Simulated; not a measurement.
# (GaAs)13/(InAs)7 zinc blende (001) superlattice on GaAs

A (001) superlattice of 13 double layers of GaAs and 7 of InAs (both in the zinc blende type), in-plane lattice that of GaAs; the cell holds Ga13As20In7.

These are PBE (plane waves to 420 eV, PAW) values and carry that method's errors. No spin–orbit coupling; PBE gaps are too small against experiment. Its k-point mesh 8×8×1, Fermi–Dirac width 0.01 eV.

```
Property                                                                                Result
-----------------------------------------------------------------------  ---------------------
period                                                                                 60.58 Å
in-plane lattice vector                                                                4.064 Å
strain of bulk InAs held on this lattice, in plane and along the normal  -7.10 %, then +7.24 %
PBE gap of the superlattice over the mesh and listed points off it               under 0.05 eV
```

```yaml
crystal:
  lattice:
    - [4.06417, 0.00000, 0.00000]
    - [0.00000, 4.06417, 0.00000]
    - [0.00000, 0.00000, 60.57660]
  atoms:
    - { symbol: Ga, position: [0.00000, 0.00000, 0.00221] }
    - { symbol: As, position: [0.50000, 0.00000, 0.02593] }
    - { symbol: Ga, position: [0.50000, 0.50000, 0.04965] }
    - { symbol: As, position: [0.00000, 0.50000, 0.07335] }
    - { symbol: Ga, position: [0.00000, 0.00000, 0.09707] }
    - { symbol: As, position: [0.50000, 0.00000, 0.12078] }
    - { symbol: Ga, position: [0.50000, 0.50000, 0.14451] }
    - { symbol: As, position: [0.00000, 0.50000, 0.16824] }
    - { symbol: Ga, position: [0.00000, 0.00000, 0.19198] }
    - { symbol: As, position: [0.50000, 0.00000, 0.21571] }
    - { symbol: Ga, position: [0.50000, 0.50000, 0.23945] }
    - { symbol: As, position: [0.00000, 0.50000, 0.26319] }
    - { symbol: Ga, position: [0.00000, 0.00000, 0.28694] }
    - { symbol: As, position: [0.50000, 0.00000, 0.31068] }
    - { symbol: Ga, position: [0.50000, 0.50000, 0.33442] }
    - { symbol: As, position: [0.00000, 0.50000, 0.35816] }
    - { symbol: Ga, position: [0.00000, 0.00000, 0.38190] }
    - { symbol: As, position: [0.50000, 0.00000, 0.40563] }
    - { symbol: Ga, position: [0.50000, 0.50000, 0.42936] }
    - { symbol: As, position: [0.00000, 0.50000, 0.45309] }
    - { symbol: Ga, position: [0.00000, 0.00000, 0.47680] }
    - { symbol: As, position: [0.50000, 0.00000, 0.50052] }
    - { symbol: Ga, position: [0.50000, 0.50000, 0.52422] }
    - { symbol: As, position: [0.00000, 0.50000, 0.54794] }
    - { symbol: Ga, position: [0.00000, 0.00000, 0.57166] }
    - { symbol: As, position: [0.50000, 0.00000, 0.59516] }
    - { symbol: In, position: [0.50000, 0.50000, 0.62272] }
    - { symbol: As, position: [0.00000, 0.50000, 0.65006] }
    - { symbol: In, position: [0.00000, 0.00000, 0.67742] }
    - { symbol: As, position: [0.50000, 0.00000, 0.70481] }
    - { symbol: In, position: [0.50000, 0.50000, 0.73218] }
    - { symbol: As, position: [0.00000, 0.50000, 0.75956] }
    - { symbol: In, position: [0.00000, 0.00000, 0.78694] }
    - { symbol: As, position: [0.50000, 0.00000, 0.81431] }
    - { symbol: In, position: [0.50000, 0.50000, 0.84170] }
    - { symbol: As, position: [0.00000, 0.50000, 0.86907] }
    - { symbol: In, position: [0.00000, 0.00000, 0.89645] }
    - { symbol: As, position: [0.50000, 0.00000, 0.92381] }
    - { symbol: In, position: [0.50000, 0.50000, 0.95115] }
    - { symbol: As, position: [0.00000, 0.50000, 0.97871] }
```
